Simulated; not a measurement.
An input (PBE, spin-orbit coupling left out, earlier PAW set):

Input:
```yaml
crystal:
  lattice:
    - [-1.5741642431, 4.7218153936, 2.2235122545]
    - [1.5741642431, -4.7218153936, 2.2235122545]
    - [1.5741642431, 4.7218153936, -2.2235122545]
  atoms:
    - { symbol: N, position: [0.4281828384, 0.2570820609, 0.1711007775] }
    - { symbol: N, position: [0.7360424494, 0.2360424494, 0.5] }
    - { symbol: N, position: [0.0859812834, 0.2570820609, 0.8288992225] }
    - { symbol: Al, position: [0.6674407268, 0.9997732505, 0.6676674763] }
    - { symbol: Ga, position: [0.0002469279, 0.0002469279, 0] }
    - { symbol: Al, position: [0.3321057742, 0.9997732505, 0.3323325237] }
basis: { ecutwfc: 420, ecutrho_ratio: 4, xc_grid: 2, fft_grid_basis: typed }
kpoints: { mp_grid: { grid: [13, 13, 13] } }
hamiltonian:
  xc: pbe
  dispersion: none
  pseudopotentials: { paw: { folder: ./paw }, kind: paw }
scf: { occupations: { method: fermi_dirac, width: 0.05 }, convergence: { dr2_threshold: 0.0000000006 } }
output: { forces: true, stress: true }
checkpoint: { write: state.ck, write_every: 1000 }
```

Q: Which symmetry and how many k-points will the program report, and about how many plane waves at Γ?

A: Space group Imm2 (ITA 44) with 4 operations, k-points 343 of 2197, and 1273 plane waves at Γ.

These are small ordered cells, not random alloys; other orderings at the same x differ. Stability against distortions was not tested. The cell was made from AlN by this change: x(Ga) = 0.333, 6 atoms, Imm2.
